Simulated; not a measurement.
VN, response to strain

The parent structure is VN in the rock salt structure (space group Fm-3m, No. 225; a = 4.1029 Å; weakly magnetic (sensitive to the mesh)). Axes: x, y, z lie along the cube axes.

Strains are applied to the cell and any free atomic positions relax.

Calculations: DFT with r2SCAN, PAW potentials and a 500 eV plane-wave cutoff, without spin-orbit coupling.

Candidates:
(a) uniaxial strain ε_xx = −3.69 %
(b) uniaxial strain ε_yy = +2.55 %
(c) isotropic strain −1.30 %

Notes on the quantities. energy relative to the base: free energy F.

### Question
Order them by energy relative to the base, highest first.

### Answer
(a) uniaxial strain ε_xx = −3.69 % (+27 meV/atom), (c) isotropic strain −1.30 % (+14 meV/atom), (b) uniaxial strain ε_yy = +2.55 % (+6.0 meV/atom)

The magnetic state is the one reached from the starting moments; the real material's order can differ, and small cells can't hold many antiferromagnetic ones. Without a gap, meshes like the base's 19×19×19 leave anisotropic stresses uncertain by several tenths of a GPa, and small strain energies with them. Stability against distortions was not tested. Starting moments died away, wholly or in part, for uniaxial strain ε_xx = −3.69 % and the base; another magnetic solution may exist.
